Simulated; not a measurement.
Given:

```
CELL_PARAMETERS angstrom
     -0.04822     2.38090     2.38090
      2.38090    -0.04822     2.38090
      2.38090     2.38090    -0.04822
ATOMIC_POSITIONS crystal
  Ca 0.00000 0.00000 0.00000
  O  0.50000 0.50000 0.50000
```

Calculation: PBE, rigid bands (plane waves, PAW, scalar-relativistic). Condition of this run: biaxial stress in (111) of -4.4 GPa (compression positive) (the target of the relaxation). Geometry: cell and atoms relaxed with PBEsol, then loaded as said.

What conductivity effective mass do dilute electrons have at 300 K?

0.58 mₑ.

What conductivity effective mass do dilute holes have at 300 K?

1.42 mₑ.

And the band gap?

3.59 eV at this level; semilocal functionals usually fall short of the measured gap.

Rigid bands, one relaxation time for all states, no polarons. Spin-orbit coupling is left out; where it splits the top of the valence band it changes the hole mass and lowers the gap by about a third of the splitting. Geometry: cell and atoms relaxed with PBEsol.
